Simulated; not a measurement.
Defect migration in wurtzite AlN: interstitial C, neutral cell. All values below come from PBE, PAW (plane waves to 420 eV).

72-site cell at the relaxed PBE lattice, the Γ point alone, smearing 0.01 eV, no finite-size correction. No zero-point or tunnelling terms. The charge state is imposed; whether it is stable for some Fermi level was not computed. Sites that were not tried may lie lower.

This geometry (a saddle point by the path search, its order not checked, 0.61 eV above the lowest site run) came from a spin-restricted run:

```
Al36CN36
1.0
    9.39076     0.00000     0.00000
   -4.69538     8.13264     0.00000
    0.00000     0.00000    10.03632
Al N C
36 36 1
Direct
  0.22418   0.10947   0.24848
  0.22325   0.11051   0.75042
  0.22612   0.44686   0.25020
  0.22324   0.44342   0.74956
  0.21941   0.77451   0.25212
  0.22293   0.77675   0.75151
  0.55521   0.10948   0.24777
  0.55655   0.11021   0.74914
  0.55717   0.44407   0.24931
  0.55579   0.44250   0.75064
  0.52327   0.76499   0.25505
  0.55427   0.77582   0.74480
  0.90542   0.13205   0.24462
  0.89219   0.11507   0.74312
  0.89023   0.44311   0.24956
  0.88953   0.44291   0.75039
  0.90498   0.76425   0.26244
  0.89000   0.77589   0.74624
  0.11450   0.22152   0.49725
  0.11177   0.22097   0.99952
  0.11204   0.55383   0.50147
  0.11202   0.55520   0.99881
  0.11569   0.88866   0.50333
  0.10844   0.88813   0.00227
  0.44573   0.22081   0.49911
  0.44477   0.22122   0.99990
  0.44558   0.55255   0.50030
  0.44568   0.55610   0.99756
  0.44495   0.88898   0.50032
  0.44530   0.88794   0.00038
  0.77832   0.22023   0.49658
  0.77770   0.22178   0.99829
  0.77773   0.55001   0.50292
  0.77846   0.55622   0.99933
  0.78061   0.88722   0.49662
  0.78154   0.90031   0.97678
  0.22383   0.10904   0.44020
  0.22249   0.11021   0.94152
  0.22436   0.44482   0.44098
  0.22344   0.44404   0.94010
  0.22297   0.77501   0.44319
  0.22171   0.77743   0.94131
  0.55658   0.10962   0.43925
  0.55602   0.11032   0.94044
  0.55717   0.44313   0.44064
  0.55590   0.44350   0.94168
  0.55612   0.77626   0.44111
  0.55277   0.77490   0.93292
  0.89136   0.10924   0.43507
  0.89449   0.12200   0.93099
  0.89079   0.44274   0.44058
  0.88912   0.44468   0.94089
  0.89281   0.77263   0.44988
  0.88731   0.77635   0.93686
  0.12408   0.23213   0.19072
  0.11398   0.22226   0.68735
  0.11183   0.55374   0.19126
  0.11169   0.55428   0.69184
  0.11866   0.88709   0.19313
  0.11333   0.88884   0.69257
  0.44668   0.22280   0.19045
  0.44514   0.22092   0.69067
  0.44506   0.55417   0.18999
  0.44526   0.55320   0.68951
  0.43142   0.88817   0.19159
  0.44449   0.88848   0.68969
  0.77978   0.22508   0.18981
  0.77787   0.22207   0.68679
  0.77929   0.55168   0.19157
  0.77725   0.55235   0.69214
  0.70530   0.90163   0.15834
  0.77916   0.88951   0.68892
  0.84651   0.90677   0.17510
```

### Question
What happens when spin polarisation is allowed with the atoms held fixed, started from 2 μB about the defect?

### Answer
The energy falls by 0.092 eV, to a state with an absolute moment of 2.08 μB; the restricted run missed it.
